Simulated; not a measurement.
These are PBE-D3(BJ) (plane waves to 420 eV, PAW) values and carry that method's errors. Barriers come from a climbing-image nudged elastic band between relaxed ends, or a saddle search from its top (force threshold 0.05 eV/Å), without zero-point or thermal terms. Cells are small and meshes coarse, so shifts of a tenth of an eV or more with better settings are possible. Spin is allowed only where an open shell was expected (on metallic slabs mostly not); no spin-orbit coupling or Hubbard U; saddle order mostly unchecked; each end was relaxed from one prepared geometry.

Reference case. Surface: Cu(111), 3x3 cell, 3 layers, lowest layer fixed; cell 7.6 x 7.6 Å at 60°. Consider this step: CH4 dissociates at its C-H bond, C on Cu and H on Cu (ending with Cu(0)-H(a1), Cu(6)-H(a1), Cu(12)-C(a0), Cu(15)-C(a0), Cu(15)-H(a1), Cu(21)-C(a0)). Result: barrier 1.45 eV, reaction energy +0.68 eV.

Task: Now the surface is monolayer graphene, 5x5 cell, one far atom fixed; cell 12.3 x 12.3 Å at 60°; in-plane lattice constant set by hand: CH4 dissociates at its C-H bond, C on C and H on C (ending with C(24)-H(a1), C(25)-C(a0)). How do the barrier and the reaction energy move against the reference?

Result: The barrier increases by 2.81 eV and the reaction energy goes up by 1.80 eV: barrier 4.26 eV, reaction energy +2.48 eV, adsorption energy -0.14 eV. At the top the C-H bond is already broken (2.67 Å), with H bound to the sheet and CH3 still 2.9 Å from its carbon site. This is close to a pair of radicals, so the barrier is sensitive to how spin is treated.

Task: Now the surface is Ge(100) surface of dimers buckled in the p(2x2) pattern, one row of 4 dimers, 4 layers, bottom layer H-capped and fixed; cell 8.1 x 16.1 Å; the lower dihydride is canted and the layers over it are shifted sideways by a few tenths of an Å, alike in all states: CH4 dissociates at its C-H bond, C on Ge and H on Ge (intradimer). How do the barrier and the reaction energy move against the reference?

Result: The barrier hardly moves and the reaction energy decreases by 1.17 eV: barrier 1.49 eV, reaction energy -0.49 eV, adsorption energy -0.18 eV.
